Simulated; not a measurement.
Input of the mobility step, the program with r2SCAN, finite-displacement electron-phonon coupling, linearised Boltzmann equation, Si (Fd-3m). Condition of this run: hydrostatic pressure -3 GPa (the target of the relaxation).

Input:
```
crystal:
  lattice:
    - [0.0, 2.7524500627, 2.7524500627]
    - [2.7524500627, 0.0, 2.7524500627]
    - [2.7524500627, 2.7524500627, 0.0]
  atoms:
    - { symbol: Si, position: [0.0, 0.0, 0.0] }
    - { symbol: Si, position: [0.25, 0.25, 0.25] }
kpoints:
  mp_grid: { grid: [8, 8, 8] }
hamiltonian:
  xc: r2scan
  pseudopotentials: { kind: paw }
scf:
  occupations: { method: fixed }
phonons:
  supercell: [4, 4, 4]
  carrier_mobility: { temperatures: [150, 200, 250, 300, 350, 400, 500, 600] }
```

An excerpt of its output:

```
--- Carrier mobility (electrons): potentials and phonons of a 4×4×4 supercell ---
  scattering by the run's harmonic phonons alone; scattering by impurities, by other carriers and their screening is left out, and so is spin–orbit coupling
  band edge at 6.5578 eV
  valley at (0.0000 0.4184 0.4184), 6 points alike, 0.00 meV above the edge
  a displaced site's charge and quadrupole, each over the dielectric constant: up to 0.000 e and 0.578 e·Å; the charges' sum missed by 0.099 e
  the run chose the mesh 98×98×98 (1.5 steps from a valley's bottom to the thermal energy of 150 K, as the couplings on a denser one leave too little of the memory); type phonons.carrier_mobility.mesh for another
  mobility, cm²/(V·s), of a tensor a third of its trace; what the velocities' spread within the cells of the mesh adds; mean energy transported, in kT; Lorenz number, in (k/e)²:
           mesh  steps/k_T     T (K)         cm⁻³     solution         MRTA        SERTA  in cells    energy    Lorenz
       98×98×98       1.48    150.00          few     6.6143e3     6.5824e3     6.2749e3    7.49 %     1.809     1.332
       98×98×98       1.71    200.00          few     3.4748e3     3.4621e3     3.3206e3    5.74 %     1.730     1.209
       98×98×98       1.91    250.00          few     2.0709e3     2.0652e3     1.9912e3    4.73 %     1.678     1.204
       98×98×98       2.09    300.00          few     1.3562e3     1.3532e3     1.3101e3    4.06 %     1.647     1.239
       98×98×98       2.26    350.00          few     9.5146e2     9.4978e2     9.2239e2    3.58 %     1.629     1.282
       98×98×98       2.42    400.00          few     7.0214e2     7.0111e2     6.8253e2    3.22 %     1.619     1.324
       98×98×98       2.70    500.00          few     4.2485e2     4.2437e2     4.1460e2    2.70 %     1.609     1.398
       98×98×98       2.96    600.00          few     2.8292e2     2.8266e2     2.7685e2    2.34 %     1.608     1.468
       49×49×49       0.74    150.00          few     6.9123e3     6.8817e3     6.7679e3   28.41 %     1.765     1.318
       49×49×49       0.85    200.00          few     3.5560e3     3.5437e3     3.4815e3   22.49 %     1.704     1.207
       49×49×49       0.96    250.00          few     2.0980e3     2.0924e3     2.0569e3   18.80 %     1.662     1.206
       49×49×49       1.05    300.00          few     1.3667e3     1.3639e3     1.3419e3   16.26 %     1.637     1.242
       49×49×49       1.13    350.00          few     9.5611e2     9.5447e2     9.3986e2   14.39 %     1.622     1.284
       49×49×49       1.21    400.00          few     7.0434e2     7.0333e2     6.9304e2   12.95 %     1.613     1.325
       49×49×49       1.35    500.00          few     4.2542e2     4.2496e2     4.1920e2   10.89 %     1.606     1.399
       49×49×49       1.48    600.00          few     2.8307e2     2.8282e2     2.7925e2    9.47 %     1.606     1.468
  SERTA leaves out what is scattered into a state
  not converged in the mesh: from the mesh of half the divisions the mobility moves by up to 4.51 %; 7.5 % of it stand in the velocities' spread within the cells; MRTA moves by up to 4.55 %
  the changes of the potential over all sites missed a rigid shift's by 0.01 % (the site terms' by 0.35 %, the kinetic term's by 0.10 %)
  the long waves of the potentials, up to 0.494 1/Å, are read off 3 elongated supercells
  the phonons are corrected at the wavevectors of the elongated supercells: the repeat alone misses a frequency there by up to 7.68 %, and what leaves one of them out by up to 4.69 %
```

Scattering by harmonic phonons alone: no impurities, screening or carrier-carrier scattering, bands fixed at 0 K. From a coarser fine mesh the values given move by up to 5 %. The mesh was bound by memory.
